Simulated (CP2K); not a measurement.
Refining one setting for ReSe₂ (P-1, 12 atoms in the cell)

```xyz
12
Lattice="6.6442 0.0000 0.0000 -3.2686 5.9241 0.0000 -1.7556 -1.2303 6.7339" Properties=species:S:1:pos:R:3 pbc="T T T"
Re    -1.4656     1.2638     3.3102
Re     3.0857     3.4300     3.4236
Re     1.4120     1.1140     3.3482
Re     0.2080     3.5798     3.3857
Se     0.0354     2.0031     1.4888
Se     1.5846     2.6907     5.2451
Se     3.2566     1.7183     1.7056
Se    -1.6366     2.9755     5.0283
Se    -0.1222    -0.2309     4.7949
Se     1.7422     4.9247     1.9390
Se     3.3513    -0.0452     4.6149
Se    -1.7313     4.7390     2.1190
```

Computed with LDA (Pade form), GPW, DZVP-MOLOPT-SR-GTH basis, GTH-PADE potentials (GTH_POTENTIALS) (CP2K).

The starting cell comes from a database of computed structures (which also holds hypothetical and non-ambient phases and stackings), without a prior relaxation at this level. Spin-orbit coupling is off. Values carry the incompleteness of an atom-centred basis. In the base run, with a pressure of about -7 GPa the cell is away from its equilibrium volume at this level.

Held fixed: CUTOFF = 500 Ry; REL_CUTOFF = 40 Ry; XC_FUNCTIONAL = PADE; Re/BASIS_SET = DZVP-MOLOPT-SR-GTH-q15; Re/POTENTIAL = GTH-PADE-q15; Se/BASIS_SET = DZVP-MOLOPT-SR-GTH-q6; Se/POTENTIAL = GTH-PADE-q6; METHOD = GPW; EPS_DEFAULT = 1e-10; NGRIDS = 5; SCF_GUESS = ATOMIC; EPS_SCF = 1e-06; MAX_SCF = 100; ADDED_MOS = 18; MIXING/METHOD = BROYDEN_MIXING; MIXING/ALPHA = 0.4; MIXING/NBUFFER = 12; MIXING/BETA = 1 1/bohr. Moved along with it: GAMMA_CENTERED.

ΔF is the free energy per atom less that of the last row (MONKHORST-PACK 8 8 7).

| KPOINTS/SCHEME | ΔF (meV/atom) | pressure (GPa) | largest force (eV/Å) | gap on the mesh (eV) | k-points |
|---|---|---|---|---|---|
| default | 440.3 | -4.15 | 1.390 | 1.278 | 1 |
| MONKHORST-PACK 2 2 2 | 14.7 | -7.23 | 0.945 | 1.131 | 8 |
| MONKHORST-PACK 3 2 2 | 4.6 | -7.33 | 0.933 | 1.135 | 8 |
| MONKHORST-PACK 3 3 3 | 2.6 | -7.34 | 0.871 | 1.185 | 14 |
| MONKHORST-PACK 4 3 3 | 0.79 | -7.37 | 0.870 | 1.186 | 19 |
| MONKHORST-PACK 4 4 4 | 0.18 | -7.38 | 0.863 | 1.136 | 36 |
| MONKHORST-PACK 5 5 4 | 0.02 | -7.38 | 0.864 | 1.136 | 51 |
| MONKHORST-PACK 6 6 5 | 0.00 | -7.38 | 0.864 | 1.155 | 92 |
| MONKHORST-PACK 7 6 6 | 0.00 | -7.38 | 0.864 | 1.136 | 128 |
| MONKHORST-PACK 8 8 7 | 0.00 | -7.38 | 0.864 | 1.126 | 226 |

Largest force within 0.01 eV/Å of the last row: from KPOINTS/SCHEME = MONKHORST-PACK 3 3 3 on; the one before it is off by 0.069 eV/Å. The value it settles on is 0.864 eV/Å at this level of theory and with the other settings as held.

Energy within 2 meV/atom of the last row: from KPOINTS/SCHEME = MONKHORST-PACK 4 3 3 on; the one before it is off by 2.6 meV/atom.

Gaps are taken between levels on the mesh.
